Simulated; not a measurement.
The parent structure is SnTe in the rock salt structure (space group Fm-3m, No. 225; a = 6.235 Å). Axes: x, y, z lie along the cube axes.

All numbers come from LDA, scalar-relativistic without spin-orbit coupling.

Before the change:

The shortest interatomic distance is 3.117 Å.

The change: uniaxial strain ε_zz = −2.50 %, all other strain components held at zero; the atoms relax in the strained cell.

**Question.** What does the calculation give for the energy relative to the base after the change?

**Answer.** The energy rises by 9.6 meV/atom.

Stability against distortions was not tested.
